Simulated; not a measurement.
Input and output of a self-consistent single point for CdPd₃ (I4/mmm, 4 atoms in the cell) (unnamed code).

Level of theory: PBEsol with spin-orbit coupling, PAW files made with PBE (plane waves; the unnamed code).

```yaml
crystal:
  lattice:
    - [-1.95519, 1.95519, 3.88156]
    - [1.95519, -1.95519, 3.88156]
    - [1.95519, 1.95519, -3.88156]
  atoms:
    - { symbol: Cd, position: [0.00000, 0.00000, 0.00000] }
    - { symbol: Pd, position: [0.75000, 0.25000, 0.50000] }
    - { symbol: Pd, position: [0.25000, 0.75000, 0.50000] }
    - { symbol: Pd, position: [0.50000, 0.50000, 0.00000] }
```

Reference input (self-consistent single point, DFT, PBEsol, plane waves, PAW files made with PBE): basis.ecutwfc = 420 eV; kpoints.mp_grid.grid = 8 8 8; hamiltonian.xc = pbesol; hamiltonian.pseudopotentials = {kind: paw} (an earlier, softer set of the program's PAW files); scf.occupations.method = fermi_dirac; scf.occupations.width = 0.1 eV. This run's input differs from it in these lines:

Unnamed-code input:
```diff
@@ -17,3 +17,6 @@
   xc: pbesol
-  pseudopotentials: { paw: { folder: ./paw }, kind: paw }
+  pseudopotentials: { paw: { folder: ./paw }, kind: paw_fr }
+magnetization:
+  noncollinear: true
+  spin_orbit: true
 scf:
```

Output, abridged:

```
SCF iter   1: F=—  HF=-28921.752693 eV  |F-HF|=—  |Δ(HF+E_count)|=         —  Δρ=2.13e-1  dr2=3.40e1  dr2_m=0.00e0 (ungated)  ethr=3.10e-3  |M|=0.00e0 ∫|m|=0.00e0 μB  |m|>n=0.0e0 m-floor=0.0e0 τ_xc=0.0e0  β_m=0.30  ⟨swp⟩=6.7  Hψ=12170  notcnv=0  defer=164
all-band conjugate gradients solve this SCF's bands
preconditioner: auto → Kerker (q_TF=auto, 2.830 Å⁻¹)
spin=Noncollinear: Kerker preconditioning applied to the charge; magnetization (m_x, m_y, m_z) channels mix plain (no charge-response kernel on spin).
   [... lines left out ...]
SCF iter   9: F=—  HF=-28914.026669 eV  |F-HF|=—  |Δ(HF+E_count)|=   2.10e-5  Δρ=3.92e-5  dr2=1.38e-6  dr2_m=0.00e0 (ungated)  ethr=3.12e-8  |M|=0.00e0 ∫|m|=0.00e0 μB  |m|>n=0.0e0 m-floor=0.0e0 τ_xc=0.0e0  β_m=0.93  ⟨swp⟩=2.0  Hψ=3566  notcnv=0  defer=390
SCF iter  10: F=-28914.026668 eV  HF=-28914.026668 eV  |F-HF|=2.30e-8  |Δ(HF+E_count)|=   2.30e-7  Δρ=9.06e-6  dr2=5.43e-8  dr2_m=0.00e0 (ungated)  ethr=1.35e-10  |M|=0.00e0 ∫|m|=0.00e0 μB  |m|>n=0.0e0 m-floor=0.0e0 τ_xc=0.0e0  ⟨swp⟩=9.4  Hψ=11760  notcnv=0
SCF 1 converged in 10 iterations: F = -28914.026668 eV  dr2 = 5.43e-8
Magnetization: |M| = 0.0000 μB,  M = (+0.0000, +0.0000, +0.0000) μB
Absolute magnetization: 0.0000 μB (∫|m|)
  site 0: m = (+0.0000, +0.0000, +0.0000) μB, |m| = 0.0000 μB  (R = 1.14 Å)
  site 1: m = (+0.0000, +0.0000, +0.0000) μB, |m| = 0.0000 μB  (R = 1.14 Å)
  site 2: m = (+0.0000, +0.0000, +0.0000) μB, |m| = 0.0000 μB  (R = 1.14 Å)
  site 3: m = (+0.0000, +0.0000, +0.0000) μB, |m| = 0.0000 μB  (R = 1.14 Å)
Free energy (F): -28914.026668 eV
Internal energy: -28913.925228 eV  (E = F + TS)
E sigma→0 (E₀):  -28913.975948 eV
Entropy (-TS):   -0.101440 eV (-25.360 meV/atom)
Fermi energy:    19.983987 eV
--- Forces (eV/Å), atoms counted from 1 ---
  atom   1  Cd     0.00000000     0.00000000    -0.00000000
   [... zero for the other atoms too ...]
--- Stress (GPa, compression-positive) ---
        7.667741       0.000000       0.000000
        0.000000       7.667741      -0.000000
        0.000000      -0.000000       7.833798
  P = ⅓ Tr σ = 7.7231 GPa (77.231 kbar)
  The stress holds the Pulay correction. Without it, at fixed plane waves, as pw.x and ABINIT print it: P = 7.5904 GPa
```

The run converged in 10 iterations. Against the reference run the pressure moves little (7.76 to 7.72 GPa).

The starting cell comes from a database of computed structures (which also holds hypothetical and non-ambient phases and stackings), without a prior relaxation at this level. Its lattice was rescaled by a random factor within 2.5 % of one. With a pressure of about 8 GPa the cell is away from its equilibrium volume at this level. The unnamed code's pressure includes its estimate of the finite-basis (Pulay) stress.

Cost on one core of a shared machine: roughly 70 s.
